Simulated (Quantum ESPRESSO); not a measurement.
**Quantum ESPRESSO run on AlSb (F-43m, 2 atoms in the cell): self-consistent single point**

Level of theory: PBE, SSSP 1.1.2 efficiency (PBE) pseudopotentials (plane waves; Quantum ESPRESSO 7.5).

This input was run:

```fortran
&CONTROL
  calculation = 'scf',
  prefix = 'pwscf',
  outdir = './out',
  pseudo_dir = './',
  tprnfor = .true.,
  tstress = .true.,
/
&SYSTEM
  ibrav = 2,
  celldm(1) = 11.568109650,
  nat = 2,
  ntyp = 2,
  ecutwfc = 40,
  ecutrho = 320,
  occupations = 'smearing',
  smearing = 'fermi-dirac',
  degauss = 0.000734986,
/
&ELECTRONS
  conv_thr = 1e-10,
/
ATOMIC_SPECIES
Al    26.9815  Al.pbe-n-kjpaw_psl.1.0.0.UPF
Sb   121.7600  sb_pbe_v1.4.uspp.F.UPF
ATOMIC_POSITIONS {crystal}
Al    0.000000000    0.000000000    0.000000000
Sb    0.250000000    0.250000000    0.250000000
K_POINTS {automatic}
7 7 7  0 0 0
```

Output (repeated stretches shortened):

```
     file Al.pbe-n-kjpaw_psl.1.0.0.UPF: wavefunction(s)  3S 3P renormalized
     G-vector sticks info
     --------------------
     sticks:   dense  smooth     PW     G-vecs:    dense   smooth      PW
     Sum        1483     745    223                37461    13323    2229

     bravais-lattice index     =            2
     lattice parameter (alat)  =      11.5681  a.u.
     unit-cell volume          =     387.0145 (a.u.)^3
     number of atoms/cell      =            2
     number of atomic types    =            2
     number of electrons       =        18.00
     number of Kohn-Sham states=           13
     kinetic-energy cutoff     =      40.0000  Ry
     charge density cutoff     =     320.0000  Ry
     scf convergence threshold =      1.0E-10
     mixing beta               =       0.7000
     number of iterations used =            8  plain     mixing
     Exchange-correlation=  SLA  PW   PBX  PBC
                           (   1   4   3   4   0   0   0)

     crystal axes: (cart. coord. in units of alat)
               a(1) = (  -0.500000   0.000000   0.500000 )
               a(2) = (   0.000000   0.500000   0.500000 )
               a(3) = (  -0.500000   0.500000   0.000000 )

     reciprocal axes: (cart. coord. in units 2 pi/alat)
               b(1) = ( -1.000000 -1.000000  1.000000 )
               b(2) = (  1.000000  1.000000  1.000000 )
               b(3) = ( -1.000000  1.000000 -1.000000 )

     ./Al.pbe-n-kjpaw_psl.1.0.0.UPF
     Pseudo is Projector augmented-wave + core cor, Zval =  3.0
     Shape of augmentation charge: PSQ
     Using radial grid of 1135 points,  6 beta functions with:
     Q(r) pseudized with 0 coefficients

     ./sb_pbe_v1.4.uspp.F.UPF
     Pseudo is Ultrasoft + core correction, Zval = 15.0
     Using radial grid of  891 points,  6 beta functions with:
     Q(r) pseudized with  8 coefficients,  rinner =    1.350   1.350   1.350
                                                       1.350   1.350

     atomic species   valence    mass     pseudopotential
     Al                3.00    26.98150     Al( 1.00)
     Sb               15.00   121.76000     Sb( 1.00)

     24 Sym. Ops. (no inversion) found

   Cartesian axes

     site n.     atom                  positions (alat units)
         1        Al     tau(   1) = (   0.0000000   0.0000000   0.0000000  )
         2        Sb     tau(   2) = (  -0.2500000   0.2500000   0.2500000  )

     number of k points=    20  Fermi-Dirac smearing, width (Ry)=  0.0007
                       cart. coord. in units 2pi/alat
        k(    1) = (   0.0000000   0.0000000   0.0000000), wk =   0.0058309
        k(    2) = (  -0.1428571   0.1428571  -0.1428571), wk =   0.0466472
        k(    3) = (  -0.2857143   0.2857143  -0.2857143), wk =   0.0466472
   [... 17 lines left out ...]

     Dense  grid:    37461 G-vectors     FFT dimensions: (  48,  48,  48)

     Smooth grid:    13323 G-vectors     FFT dimensions: (  36,  36,  36)

     Initial potential from superposition of free atoms

     starting charge      16.9977, renormalised to      18.0000

     Self-consistent Calculation

     iteration #  1     ecut=    40.00 Ry     beta= 0.70
     Davidson diagonalization with overlap
     ethr =  1.00E-02,  avg # of iterations =  5.0

     total energy              =    -224.10515685 Ry
     estimated scf accuracy    <       0.89630102 Ry

     iteration #  2     ecut=    40.00 Ry     beta= 0.70
     Davidson diagonalization with overlap
     ethr =  4.98E-03,  avg # of iterations =  2.0

     total energy              =    -224.42372186 Ry
     estimated scf accuracy    <       0.26283173 Ry

     iteration #  3     ecut=    40.00 Ry     beta= 0.70
     Davidson diagonalization with overlap
     ethr =  1.46E-03,  avg # of iterations =  2.0

     total energy              =    -224.47736693 Ry
     estimated scf accuracy    <       0.00151746 Ry

   [... 3 blocks of this kind left out ...]

     iteration #  7     ecut=    40.00 Ry     beta= 0.70
     Davidson diagonalization with overlap
     ethr =  1.91E-10,  avg # of iterations =  2.4

     total energy              =    -224.47763828 Ry
     estimated scf accuracy    <          9.2E-09 Ry

     iteration #  8     ecut=    40.00 Ry     beta= 0.70
     Davidson diagonalization with overlap
     ethr =  5.12E-11,  avg # of iterations =  1.9

     End of self-consistent calculation

          k = 0.0000 0.0000 0.0000 (  1639 PWs)   bands (ev):

   -21.8173 -21.8173 -21.8173 -21.7962 -21.7962  -4.3858   6.3901   6.3901
     6.3901   8.0596   9.5244   9.5244   9.5244

          k =-0.1429 0.1429-0.1429 (  1666 PWs)   bands (ev):

   -21.8172 -21.8167 -21.8167 -21.7961 -21.7961  -4.1973   4.6733   6.1519
     6.1519   8.5155   9.8844   9.8844  10.4557

   [... 18 blocks of this kind left out ...]

     the Fermi energy is     6.7174 ev

!    total energy              =    -224.47763828 Ry
     estimated scf accuracy    <          9.1E-11 Ry
     smearing contrib. (-TS)   =      -0.00000000 Ry
     internal energy E=F+TS    =    -224.47763828 Ry

     The total energy is F=E-TS. E is the sum of the following terms:
     one-electron contribution =    -104.89640804 Ry
     hartree contribution      =      60.72333509 Ry
     xc contribution           =     -46.64035810 Ry
     ewald contribution        =     -98.98176948 Ry
     one-center paw contrib.   =     -34.68243775 Ry

     convergence has been achieved in   8 iterations

     Forces acting on atoms (cartesian axes, Ry/au):

     atom    1 type  1   force =     0.00000000    0.00000000    0.00000000
     atom    2 type  2   force =     0.00000000    0.00000000    0.00000000

     Total force =     0.000000     Total SCF correction =     0.000000

          total   stress  (Ry/bohr**3)                   (kbar)     P=       27.49
   0.00018686  -0.00000000   0.00000000           27.49       -0.00        0.00
  -0.00000000   0.00018686  -0.00000000           -0.00       27.49       -0.00
   0.00000000  -0.00000000   0.00018686            0.00       -0.00       27.49

   JOB DONE.
```

The run converged in 8 iterations.

The starting cell has typed, rounded lattice constants, without a prior relaxation at this level. Its lattice was rescaled by up to half a per cent.
